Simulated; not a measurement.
Consider interstitial F in wurtzite BeO, charge state -1. Level of theory: PBE, PAW (plane waves to 420 eV).

Settings: 72 host sites, the relaxed PBE lattice, the Γ point alone, smearing 0.01 eV, spin-restricted, no image-charge correction. Static, classical nuclei. The charge state is imposed; whether it is stable for some Fermi level was not computed. Sites that were not tried may lie lower.

Barriers: single points on a 2×2×2 k-point mesh shifted by half a step along c at the bands' geometries.

The step: several atoms move together, F the farthest. Atoms about the jump, Cartesian Å from the middle of the jump, before and after:

```csv
atom,x0,y0,z0,x1,y1,z1
F1,0.46,0.79,0.00,-0.46,-0.79,0.00
Be2,-0.35,0.32,-1.22,-0.46,0.14,-1.22
Be3,0.91,-0.51,1.63,0.89,-0.53,1.63
O4,-0.55,0.21,1.73,-0.46,0.38,1.73
O5,1.04,-0.71,-1.38,1.13,-0.54,-1.38
O6,-1.78,-0.50,-1.13,-2.04,-0.54,-1.38
O7,-0.55,2.04,-1.38,-0.46,1.79,-1.13
Be8,0.91,-2.10,-0.66,0.87,-2.01,-0.61
Be9,2.18,0.25,-0.61,2.28,0.26,-0.66
O10,0.90,-2.06,1.04,0.95,-2.14,1.12
O11,2.32,0.25,1.12,2.23,0.25,1.04
Be12,-1.89,-0.56,1.70,-1.81,-0.53,1.63
Be13,-0.44,1.83,1.63,-0.46,1.92,1.70
Be14,-1.80,-2.07,-0.60,-1.78,-2.01,-0.61
Be15,0.85,2.55,-0.61,0.89,2.59,-0.60
O16,-1.81,-2.08,1.07,-1.86,-2.14,1.12
O17,0.92,2.68,1.12,0.89,2.61,1.07
O18,-0.46,-2.88,-1.15,-0.46,-2.89,-1.17
O19,2.27,1.84,-1.17,2.27,1.84,-1.15
Be20,-3.14,0.27,-0.60,-3.19,0.26,-0.66
Be21,-1.82,2.63,-0.66,-1.80,2.59,-0.60
Be22,-0.46,-2.85,1.58,-0.46,-2.88,1.60
Be23,2.27,1.84,1.60,2.24,1.82,1.58
O24,-0.44,0.27,-3.17,-0.46,0.25,-3.17
Be25,0.95,-0.57,-2.95,0.97,-0.53,-2.95
O26,-3.16,0.26,1.07,-3.14,0.25,1.04
O27,-1.79,2.60,1.04,-1.80,2.61,1.07
Be28,-0.48,0.25,3.35,-0.46,0.30,3.35
O29,0.97,-0.56,3.34,0.97,-0.56,3.34
Be30,-1.81,-0.52,-2.83,-1.88,-0.53,-2.95
Be31,-0.48,1.90,-2.95,-0.46,1.83,-2.83
```

### Question
Where do these atoms stand at the saddle point, and how high is it?

### Answer

```csv
atom,x,y,z
F1,0.02,-0.01,0.07
Be2,-0.39,0.23,-1.32
Be3,0.77,-0.44,1.45
O4,-0.62,0.36,1.92
O5,1.22,-0.70,-1.48
O6,-1.86,-0.55,-1.25
O7,-0.45,1.90,-1.25
Be8,0.96,-2.08,-0.68
Be9,2.29,0.22,-0.68
O10,0.90,-2.08,1.04
O11,2.25,0.27,1.04
Be12,-1.89,-0.52,1.75
Be13,-0.49,1.91,1.75
Be14,-1.79,-2.06,-0.62
Be15,0.89,2.59,-0.62
O16,-1.81,-2.05,1.07
O17,0.87,2.60,1.07
O18,-0.44,-2.86,-1.15
O19,2.27,1.82,-1.15
Be20,-3.13,0.25,-0.62
Be21,-1.78,2.59,-0.62
Be22,-0.45,-2.85,1.57
Be23,2.24,1.83,1.57
O24,-0.44,0.26,-3.16
Be25,1.01,-0.58,-3.01
O26,-3.17,0.27,1.07
O27,-1.81,2.62,1.07
Be28,-0.48,0.28,3.48
O29,0.95,-0.54,3.39
Be30,-1.85,-0.54,-2.89
Be31,-0.45,1.89,-2.89
```
It lies 0.36 eV above the start and 0.36 eV above the end. The saddle point's order was not checked, and it lies on a symmetry element of the cell, where a band can be held.
